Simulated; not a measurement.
**AlCr3B4: pressure 10 GPa**

The parent structure is AlCr3B4 (space group Pmmm, No. 47; a = 2.9026 Å, b = 2.9178 Å, c = 8.0386 Å; non-magnetic).

One thing is altered: a hydrostatic pressure of 10 GPa.

Method: PBEsol, spin-orbit coupling left out. Settings: 14×14×5 k-points, 0.05 eV Fermi–Dirac smearing.

The volume per atom shrinks by 0.30 Å³, from 8.51 Å³ to 8.21 Å³ and the shortest interatomic distance shrinks by 0.016 Å to 1.713 Å. The enthalpy H = E + PV relative to the base's energy amounts to +0.52 eV/atom and the band gap stays zero.

Cost of the whole job for the changed cell (relaxation, final SCF and bands): very roughly 100 core-seconds.

Load acts through the strain it causes; cell and atoms are relaxed under it. Stability against distortions was not tested. No other phases were tried under pressure. Starting moments died away, wholly or in part, for the base; another magnetic solution may exist. The final runs are not spin-polarised. An odd electron count without spin: AlCr3B4.
